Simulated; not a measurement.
# PBE against PBEsol: Gd, uniaxial strain ε_xx = −4.58 %

Consider Gd in the hcp (Mg type) structure (space group P6_3/mmc, No. 194; a = 3.6554 Å, c = 5.8485 Å; ferromagnetic; relaxed with 0.1 eV smearing). Axes: x lies along a and z along c of the hexagonal cell.

(Cell as relaxed with PBE.)

Levels (PAW): PBE (420 eV, scalar-relativistic without spin-orbit coupling); PBEsol (420 eV, scalar-relativistic without spin-orbit coupling).

Each level relaxes its own structure.

```csv
base,PBE,PBEsol
volume per atom,33.84 Å³,31.44 Å³
lattice parameter a,3.655 Å,3.569 Å
band gap,zero,zero
largest site moment,7.32 μB,7.29 μB
```

Modification: the cell is compressed by 4.58 % along x with no lateral relaxation; the atoms relax in the strained cell.

| quantity | PBE | PBEsol |
|---|---|---|
| shortest interatomic distance | 3.488 Å | ? |
| energy relative to the base (free energy F) | +15 meV/atom | ? |
| largest site moment | 7.29 μB | ? |
| stress (xx, yy, zz, yz, xz, xy; compression positive) | (3.2, 0.9, 0.6, 0.0, 0.0, 0.0) GPa | ? |

Question: What does PBEsol give?

Answer: 
- shortest interatomic distance, PBEsol: 3.406 Å
- energy relative to the base (free energy F), PBEsol: +14 meV/atom
- largest site moment, PBEsol: 7.25 μB
- stress (xx, yy, zz, yz, xz, xy; compression positive), PBEsol: (3.3, 1.0, 0.8, 0.0, 0.0, 0.0) GPa

PBE's shortest interatomic distance lies 0.082 Å above PBEsol's (2.4 %); PBE's energy relative to the base lies 0.7 meV/atom above PBEsol's. Neither level is exact; PBEsol is the comparison here, not a measurement.

The magnetic state is the one reached from the starting moments; the real material's order can differ, and small cells can't hold many antiferromagnetic ones. The state of the 4f shell was not checked for lower solutions. Whether these cells are dynamically stable was not tested.
